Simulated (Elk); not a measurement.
# Short convergence ladders for Tl (P-3m1, 2 atoms in the cell)

```xyz
2
Lattice="1.7248 -2.9875 0.0000 1.7248 2.9875 0.0000 0.0000 0.0000 5.5034" Properties=species:S:1:pos:R:3 pbc="T T T"
Tl     1.7248     0.9958     1.4259
Tl     1.7248    -0.9958     4.1276
```

Base method: PBE, all-electron FP-LAPW, Elk's shipped species files, default APW+lo basis in Elk 10.2.4.

Base settings: xctype = 20; rgkmax = 7; stype = 3; swidth = 0.00367493 Ha; ngridk = 7 7 3.

**The width of Fermi-Dirac smearing**

In this ladder: ngridk = 12 12 5.

Narrow widths need finer meshes than wide ones, so the last steps can hold mesh noise.

Only quantities that move along the ladder and can be compared are tabulated; pressure and forces are left out, as mesh noise rules them at narrow widths.

| swidth | free energy less the last step's (meV/atom) | energy extrapolated to zero width less the last step's (meV/atom) |
|---|---|---|
| 0.0367493 Ha | -758.12 | -43.23 |
| 0.0183747 Ha | -203.40 | -13.39 |
| 0.0110248 Ha | -77.58 | -8.80 |
| 0.00734986 Ha | -36.60 | -6.25 |
| 0.00367493 Ha | -9.06 | -2.01 |
| 0.00183747 Ha | 0.00 | 0.00 |

Widest swidth that holds the free energy within 5 meV/atom: not settled: the last two steps still differ by 9.1 meV/atom, over half the tolerance, so the ladder does not show it.

Widest swidth that holds the energy extrapolated to zero width within 1 meV/atom: not settled: the last two steps still differ by 2.0 meV/atom, over half the tolerance, so the ladder does not show it.

The extrapolation to zero width removes most of the smearing's effect on the energy.

**The width of Gaussian smearing**

In this ladder: stype = 0; ngridk = 12 12 5.

Narrow widths need finer meshes than wide ones, so the last steps can hold mesh noise.

Only quantities that move along the ladder and can be compared are tabulated; pressure and forces are left out, as mesh noise rules them at narrow widths.

```csv
swidth,total energy (no entropy term) less the last step's (meV/atom)
0.0367493 Ha,109.00
0.0183747 Ha,24.30
0.0110248 Ha,9.58
0.00734986 Ha,5.21
0.00367493 Ha,1.50
0.00183747 Ha,0.00
```

Widest swidth that holds the total energy (no entropy term) within 2 meV/atom: not settled: the last two steps still differ by 1.5 meV/atom, over half the tolerance, so the ladder does not show it.

**The width of Methfessel-Paxton smearing**

In this ladder: stype = 1; ngridk = 12 12 5.

Narrow widths need finer meshes than wide ones, so the last steps can hold mesh noise.

Only quantities that move along the ladder and can be compared are tabulated; pressure and forces are left out, as mesh noise rules them at narrow widths.

| swidth | total energy (no entropy term) less the last step's (meV/atom) |
|---|---|
| 0.0367493 Ha | -5.90 |
| 0.0183747 Ha | -0.62 |
| 0.0110248 Ha | 2.76 |
| 0.00734986 Ha | 1.91 |
| 0.00367493 Ha | 0.61 |
| 0.00183747 Ha | 0.00 |

Widest swidth that holds the total energy (no entropy term) within 5 meV/atom of the last step, with all finer ones: 0.0183747 Ha; the step before is off by 5.9 meV/atom.

On the base run: the starting cell has typed, rounded lattice constants, without a prior relaxation at this level. Its lattice was rescaled by up to half a per cent. One atom was moved a little off its site on purpose. Values depend on the basis (sphere radii, cutoffs, local orbitals), which need not be converged. Without a gap this mesh is coarse (it stands for a supercell whose shortest vector is 17 Å).

Left out of this page: 6 runs of the series outside the window shown, repeating another row's setting, or not comparable.
